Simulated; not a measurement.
HgSe with two functionals, tensor shear ε_xz = −0.91 %

Take HgSe in the zinc blende structure (space group F-43m, No. 216; a = 6.260 Å) as the base. Axes: x, y, z lie along the cube axes.

(Cell as relaxed with PBE.)

Levels (PAW): PBE (420 eV, without spin-orbit coupling); r2SCAN (500 eV, no SOC).

Each level relaxes its own structure.

```json
[
 {"base": "volume per atom", "PBE": "30.66 Å³", "r2SCAN": "29.55 Å³"},
 {"base": "lattice parameter a", "PBE": "6.260 Å", "r2SCAN": "6.183 Å"},
 {"base": "band gap", "PBE": "zero", "r2SCAN": "zero"}
]
```

It is then changed as follows: a pure shear with ε_xz = ε_zx = -0.0091, atoms relaxed at fixed cell.

| quantity | PBE | r2SCAN |
|---|---|---|
| valley order (the lowest conduction-band minima on the path, energy above the VBM, named in the base's zone) | Γ 0.02 eV; L along [1-11] 1.03 eV; L along [11-1] 1.16 eV | Γ 0.02 eV; L along [1-11] 1.32 eV; L along [11-1] 1.47 eV |
| energy relative to the base (free energy F) | +0.7 meV/atom | +0.6 meV/atom |
| shortest interatomic distance | 2.709 Å | 2.678 Å |
| largest internal atomic displacement | 0.012 Å | 0.014 Å |
| pressure (mean of the normal stresses, compression positive) | 0.0 GPa | 0.0 GPa |

Both order the valleys alike; PBE's shortest interatomic distance lies 0.031 Å above r2SCAN's (1.2 %); the two agree on the pressure. Neither level is exact; r2SCAN is the comparison here, not a measurement.

With Hg present, leaving out spin-orbit coupling can change the band edges. The cells carry an imposed strain or load. No phonon test of stability was made. All final runs are without spin polarisation. Gaps under 0.05 eV, about the width of the smearing, are given as zero. The zero or small gap of HgSe can change with the level of theory.
